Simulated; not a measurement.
Step 2 of the relaxation of Cu vacancy + Mo on the Cu site in fcc Cu, charge 0: positions (Å) and forces (eV/Å). Method: PBE, PAW (plane waves to 420 eV). 6×6×6 shifted k-points, no spin polarisation. The relaxation began from host sites. No random moves were made, so the site's symmetry is held.

```
31
Lattice="7.2600 0.0000 0.0000 0.0000 7.2600 0.0000 0.0000 0.0000 7.2600" Properties=species:S:1:pos:R:3:forces:R:3 pbc="T T T"
Mo     0.0000     1.7837     1.7837    0.0000   -0.2019   -0.2019
Cu     1.8215    -0.0105     1.8093    0.0506   -0.1299   -0.0841
Cu     1.8215     1.8093    -0.0105    0.0506   -0.0841   -0.1299
Cu     0.0000    -0.0121     3.6353    0.0000   -0.1347    0.0676
Cu     0.0000     1.8060     5.4557    0.0000   -0.1090    0.1287
Cu     1.8099    -0.0014     5.4543   -0.0771   -0.0051    0.0930
Cu     1.8197     1.8135     3.6403    0.0641    0.0180    0.1284
Cu     0.0000     3.6353    -0.0121    0.0000    0.0676   -0.1347
Cu     0.0000     5.4557     1.8060    0.0000    0.1287   -0.1090
Cu     1.8197     3.6403     1.8135    0.0641    0.1284    0.0180
Cu     1.8099     5.4543    -0.0014   -0.0771    0.0930   -0.0051
Cu     0.0000     3.6325     3.6325    0.0000    0.0172    0.0172
Cu     0.0000     5.4539     5.4539    0.0000    0.0940    0.0940
Cu     1.8160     3.6343     5.4482    0.0143    0.0225    0.0243
Cu     1.8160     5.4482     3.6343    0.0143    0.0243    0.0225
Cu     3.6300    -0.0022    -0.0022    0.0000   -0.0143   -0.0143
Cu     3.6300     1.8145     1.8145    0.0000   -0.0079   -0.0079
Cu     5.4385    -0.0105     1.8093   -0.0506   -0.1299   -0.0841
Cu     5.4385     1.8093    -0.0105   -0.0506   -0.0841   -0.1299
Cu     3.6300    -0.0009     3.6353    0.0000    0.0043    0.0201
Cu     3.6300     1.8140     5.4463    0.0000   -0.0088   -0.0103
Cu     5.4501    -0.0014     5.4543    0.0771   -0.0051    0.0930
Cu     5.4403     1.8135     3.6403   -0.0641    0.0180    0.1284
Cu     3.6300     3.6353    -0.0009    0.0000    0.0201    0.0043
Cu     3.6300     5.4463     1.8140    0.0000   -0.0103   -0.0088
Cu     5.4403     3.6403     1.8135   -0.0641    0.1284    0.0180
Cu     5.4501     5.4543    -0.0014    0.0771    0.0930   -0.0051
Cu     3.6300     3.6333     3.6333    0.0000    0.0095    0.0095
Cu     3.6300     5.4486     5.4486    0.0000    0.0120    0.0120
Cu     5.4440     3.6343     5.4482   -0.0143    0.0225    0.0243
Cu     5.4440     5.4482     3.6343   -0.0143    0.0243    0.0225
```

The cell's energy here lies 0.034 eV above the relaxed end, reached after 4 steps.
